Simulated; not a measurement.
Start of a relaxation of rock-salt TiC (0 0 1) on antifluorite Mg2Si (0 0 1) (film strained to the substrate, started from cuts of the bulks and a machine-learned relaxation; slabs Mg12Si5 and C12Ti12, which can lie off the formulas), prepared with a machine-learned potential:

```
CELL_PARAMETERS angstrom
      4.49948     0.00000     0.14749
      0.00000     4.49948     0.00535
      2.55436     1.92079    30.74687
ATOMIC_POSITIONS crystal
  Mg 0.58761 0.96210 0.13578
  Mg 0.12001 0.44391 0.13624
  Mg 0.25246 0.56027 0.03409
  Mg 0.76882 0.04791 0.03418
  Mg 0.35254 0.84735 0.34301
  Mg 0.85617 0.35120 0.34276
  Mg 0.94901 0.38144 0.23896
  Mg 0.46604 0.87976 0.23931
  Mg 0.15753 0.77363 0.54890
  Mg 0.66017 0.27501 0.54891
  Mg 0.75943 0.31172 0.44689
  Mg 0.26340 0.81237 0.44703
  Si 0.02804 0.91499 0.18830
  Si 0.68361 0.50208 0.08476
  Si 0.80719 0.83145 0.39443
  Si 0.40445 0.36400 0.29149
  Si 0.20908 0.29233 0.49775
  C  0.55083 0.71283 0.68797
  C  0.05072 0.21264 0.68822
  C  0.10711 0.74390 0.61782
  C  0.60710 0.24390 0.61787
  C  0.43765 0.64898 0.82606
  C  0.93789 0.14885 0.82608
  C  0.99527 0.68155 0.75700
  C  0.49531 0.18163 0.75704
  C  0.32394 0.58704 0.96509
  C  0.82547 0.08624 0.96519
  C  0.88158 0.61805 0.89488
  C  0.38202 0.11824 0.89510
  Ti 0.05057 0.71272 0.68872
  Ti 0.55069 0.21268 0.68873
  Ti 0.60266 0.74210 0.62278
  Ti 0.10276 0.24163 0.62318
  Ti 0.93783 0.64887 0.82566
  Ti 0.43783 0.14869 0.82571
  Ti 0.49545 0.68171 0.75734
  Ti 0.99543 0.18173 0.75740
  Ti 0.82880 0.58905 0.95983
  Ti 0.32967 0.08986 0.96030
  Ti 0.38230 0.61828 0.89425
  Ti 0.88243 0.11837 0.89434
```

Calculation: PBE (plane waves to 420 eV, PAW). Spin–orbit coupling is left out; the runs are not spin-polarised. Its k-point mesh 6×6×1, Fermi–Dirac width 0.05 eV.

Held fixed: cell quantities a, b, gamma; free forces relaxed under 0.04 eV/Å.

Q: What does it relax into, and how much energy is released?

A: The energy falls by 0.364 eV, and the end has space group P1.

```
CELL_PARAMETERS angstrom
      4.49678    -0.00024     0.21456
     -0.00085     4.49941     0.02637
      3.00159     2.06355    31.03404
ATOMIC_POSITIONS crystal
  Mg 0.60516 0.97897 0.13713
  Mg 0.10594 0.47849 0.13711
  Mg 0.20901 0.53130 0.03579
  Mg 0.70932 0.03107 0.03582
  Mg 0.39686 0.87456 0.34291
  Mg 0.89701 0.37471 0.34290
  Mg 0.00046 0.42618 0.24002
  Mg 0.50084 0.92609 0.24001
  Mg 0.19386 0.77487 0.54708
  Mg 0.69407 0.27492 0.54710
  Mg 0.79413 0.32394 0.44580
  Mg 0.29420 0.82427 0.44577
  Si 0.05319 0.95250 0.18837
  Si 0.65830 0.50542 0.08574
  Si 0.84547 0.84925 0.39454
  Si 0.44883 0.40044 0.29147
  Si 0.24335 0.29929 0.49716
  C  0.55638 0.70604 0.68696
  C  0.05629 0.20606 0.68704
  C  0.12523 0.74056 0.61748
  C  0.62519 0.24051 0.61751
  C  0.41852 0.63676 0.82614
  C  0.91837 0.13679 0.82621
  C  0.98738 0.67133 0.75670
  C  0.48725 0.17128 0.75676
  C  0.28015 0.56707 0.96538
  C  0.78004 0.06712 0.96541
  C  0.84933 0.60194 0.89586
  C  0.34915 0.10185 0.89595
  Ti 0.05472 0.70519 0.68873
  Ti 0.55466 0.20516 0.68878
  Ti 0.62133 0.73858 0.62147
  Ti 0.12061 0.23823 0.62219
  Ti 0.91898 0.63703 0.82564
  Ti 0.41886 0.13698 0.82578
  Ti 0.48697 0.67113 0.75710
  Ti 0.98681 0.17105 0.75725
  Ti 0.78472 0.56948 0.96069
  Ti 0.28400 0.06913 0.96139
  Ti 0.35102 0.60279 0.89410
  Ti 0.85094 0.10277 0.89414
```
